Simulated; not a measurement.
## SiH4 on the (0001) surface of beta Si3N4 (outer Si closed by NH2 and outer N by H; a constructed slab, bottom: 4 N + 3 Si), one in a cell of 51 Å², started at the site 'hollow H-H-H'

Host crystal: beta Si3N4, with a band gap (PBE, scalar-relativistic without spin-orbit coupling).

The numbers are results of PBE with D3(BJ) dispersion (plane waves to 420 eV, PAW), not measurements.

Slab: 57 atoms, 9.0 Å thick at the start with caps and adatoms under the adsorbate (thin: gaps and levels are the slab's own); k 3x3x1, smearing 0.01 eV, dipole-corrected; 26 atoms held, the rest relaxed; no symmetry held; no spin, no spin-orbit, no U. At the end no host atom lies within bonding distance. In D3-corrected PBE it is, or lies within 0.03 eV of, the lowest of the starts that converged.

```yaml
adsorption energy against SiH4(g): -0.19 eV
gap_of_the_slab_on_its_k_mesh: 3.32 eV
highest_filled_level_below_the_top_vacuum_level: 4.53 eV
change_of_the_step_from_the_bottom_to_the_top_vacuum_level_against_the_clean_slab: 0.12 eV
energy_released_by_relaxation: 0.21 eV
height of the binding atom over the mean of the host atoms within 0.3 Å of the top one: 2.061 Å
nearest_host_atoms_of_the_binding_atom: H at 2.94 Å, H at 3.23 Å, H at 3.42 Å
largest_move_of_a_host_atom: 0.15 Å
caution: the clean host was not checked against rearrangement in a larger or rattled cell
cost: very roughly 21 core-minutes
```

A negative adsorption energy means that the adsorbate is more stable on the surface than in its reference.
